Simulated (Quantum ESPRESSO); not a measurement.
Input and output of a self-consistent single point for PbSe (Fm-3m, 2 atoms in the cell) (Quantum ESPRESSO).

Method: PBE, spin-orbit coupling, PseudoDojo fully relativistic norm-conserving (PBE) pseudopotentials (plane waves; Quantum ESPRESSO 7.5).

```xyz
2
Lattice="-3.0600 0.0000 3.0600 0.0000 3.0600 3.0600 -3.0600 3.0600 0.0000" Properties=species:S:1:pos:R:3 pbc="T T T"
Pb     0.0000     0.0000     0.0000
Se    -3.0600     3.0600     3.0600
```

Reference input (self-consistent single point, DFT, PBE, plane waves, PseudoDojo standard norm-conserving (PBE) pseudopotentials): ecutwfc = 90 Ry; occupations = smearing; smearing = fd; degauss = 0.000734986 Ry; potentials = {Pb: Pb.upf, Se: Se.upf}; K_POINTS = automatic 6 6 6 0 0 0; conv_thr = 1e-10 Ry; mixing_beta = 0.3. This run's input differs from it in these lines:

```diff
@@ -18,2 +18,4 @@
     degauss = 0.000734986
+    noncolin = .true.
+    lspinorb = .true.
 /
```

Its files differ too (potentials: PseudoDojo fully relativistic norm-conserving (PBE)).

Output, abridged:

```
     Self-consistent Calculation

     iteration #  1     ecut=    90.00 Ry     beta= 0.30

---- Real-time Memory Report at c_bands before calling an iterative solver
           194 MiB given to the printing process from OS
           174 MiB allocation reported by mallinfo(arena+hblkhd)
------------------

     Threshold (ethr) on eigenvalues was too large:
     Diagonalizing with lowered threshold

---- Real-time Memory Report at c_bands before calling an iterative solver
           225 MiB given to the printing process from OS
           181 MiB allocation reported by mallinfo(arena+hblkhd)
------------------

   [... lines left out ...]

---- Real-time Memory Report at c_bands before calling an iterative solver
           294 MiB given to the printing process from OS
           272 MiB allocation reported by mallinfo(arena+hblkhd)
------------------

     total energy              =    -382.97267737 Ry
     estimated scf accuracy    <          1.0E-10 Ry

     iteration # 12     ecut=    90.00 Ry     beta= 0.30

---- Real-time Memory Report at c_bands before calling an iterative solver
           294 MiB given to the printing process from OS
           272 MiB allocation reported by mallinfo(arena+hblkhd)
------------------
     End of self-consistent calculation

     the Fermi energy is     9.4029 ev

!    total energy              =    -382.97267737 Ry
     estimated scf accuracy    <          2.0E-12 Ry
     smearing contrib. (-TS)   =      -0.00000003 Ry
     internal energy E=F+TS    =    -382.97267733 Ry

     convergence has been achieved in  12 iterations

     Forces acting on atoms (cartesian axes, Ry/au):

     atom    1 type  1   force =     0.00000000    0.00000000    0.00000000
     atom    2 type  2   force =     0.00000000    0.00000000    0.00000000

     Total force =     0.000000     Total SCF correction =     0.000000

          total   stress  (Ry/bohr**3)                   (kbar)     P=       18.78
   0.00012764   0.00000000   0.00000000           18.78        0.00        0.00
   0.00000000   0.00012764  -0.00000000            0.00       18.78       -0.00
   0.00000000   0.00000000   0.00012764            0.00        0.00       18.78

   JOB DONE.
```

The run converged in 12 iterations. Against the reference run the pressure goes from 2.32 to 1.88 GPa and the gap on the mesh goes from 0.291 to 0.195 eV. This isn't a simple narrowing: PBE with spin-orbit coupling tends to invert the band edges of PbSe at L near this lattice constant. The value has no sign for the band order, and the smallest gap can then lie off L, between the points of the 6×6×6 mesh.

The starting cell has typed, rounded lattice constants, without a prior relaxation at this level.

Cost on one core of a shared machine: roughly 2 min.
